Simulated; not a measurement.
Consider WGe in the rock salt structure (space group Fm-3m, No. 225; a = 5.0979 Å; a hypothetical phase, not in the database extracts checked).

The change: full substitution Ge → Ru; the structure is relaxed again.

Levels (PAW, earlier PAW set): PBEsol (420 eV, spin-orbit coupling left out); PBEsol+SOC (420 eV, noncollinear with spin-orbit coupling).

The geometry is relaxed with PBEsol.

| Item | Result |
|---|---|
| PBEsol pressure | 0.0 GPa |

**Question.** What does PBEsol+SOC give at this geometry for the pressure?

**Answer.** The pressure goes from zero to 0.2 GPa.

Single points use the geometry relaxed with PBEsol. Differences between runs with and without spin-orbit coupling are approximate. Whether these cells are dynamically stable was not tested. As relaxed here, RuW is a hypothetical phase, not in the database extracts checked. The runs without spin-orbit coupling are not spin-polarised.
